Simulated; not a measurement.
Enthalpy of formation of rutile ZnF₂: levels of theory against measurement

Reference value: -2.64 eV/atom (measured, 298 K, no zero-point or thermal correction; as tabulated in Zhang et al. (2018), doi:10.1038/s41524-018-0065-z).

Task: Which of these levels comes closest to the reference?
A) PBE-D3(BJ)
B) r²SCAN
C) PBE
D) LDA

Result: B, r²SCAN

```
level (code)         value (eV/atom)  difference (eV/atom)
-------------------  ---------------  --------------------
LDA                  -2.497                +0.143
PBE                  -2.292                +0.348
PBE-D3(BJ)           -2.283                +0.357
r²SCAN               -2.591                +0.049
```

Of the ranked levels r²SCAN (+0.049 eV/atom) comes nearest. Once the reference is moved by up to 0.030 eV/atom (a margin picked here for doubts on the reference and the settings, and for temperature and zero-point motion) and values within 0.010 eV/atom count as equal, the farthest can be PBE-D3(BJ) (+0.357 eV/atom) or PBE (+0.348 eV/atom). Within 0.2 eV/atom: LDA, r²SCAN. All 4 printed values lie above the reference, but a second code gives formation enthalpies lower by about 0.08 eV per F atom. That is about as large as r²SCAN's difference, whose size and sign are therefore not settled.

The reference isn't brought to a static lattice, while the calculations are for one, so the differences are not the levels' errors alone.  Each level is taken at its own relaxed cell. The program's density-functional and Hartree–Fock values are scalar-relativistic unless marked +SOC, with PAW data made under PBE.

Differences are worked out from the printed values.
